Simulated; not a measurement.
Take SrZrO₃ in the cubic perovskite structure (space group Pm-3m, No. 221; a = 4.130 Å) as the base.

One thing is altered: every Zr is replaced by Ti, then cell and atoms are relaxed.

Levels (PAW): PBEsol (420 eV, no spin-orbit coupling); PBEsol+SOC (420 eV, spin-orbit coupling included).

The geometry is relaxed with PBEsol.

| Item | Value |
|---|---|
| PBEsol lowest conduction level above the VBM at special points | Γ 1.85 eV; X 2.03 eV; M 3.87 eV; R 4.57 eV |
| PBEsol smallest direct gap | 2.19 eV |
| PBEsol pressure | 0.1 kbar |

### Question
How does going to PBEsol+SOC change the lowest conduction level above the VBM at special points, smallest direct gap and pressure, and what is the electron mass with spin-orbit coupling?

### Answer
The lowest conduction level above the VBM at special points becomes Γ 1.84 eV; X 2.02 eV; M 3.86 eV; R 4.55 eV (PBEsol: Γ 1.85 eV; X 2.03 eV; M 3.87 eV; R 4.57 eV); the electron mass with spin-orbit coupling (degenerate bands, along [100]) is 0.37, 1.0 mₑ (at Γ); the smallest direct gap shrinks by 0.03 eV to 2.16 eV; the pressure stays 0.1 kbar.

Single points use the geometry relaxed with PBEsol. Differences between runs with and without spin-orbit coupling are approximate. Masses are band curvatures over ±0.01 Å⁻¹ around the edge. Stability against distortions was not tested. The runs without spin-orbit coupling are not spin-polarised. Many cubic perovskites are stable only at high temperature; tilts and polar distortions were not tested.
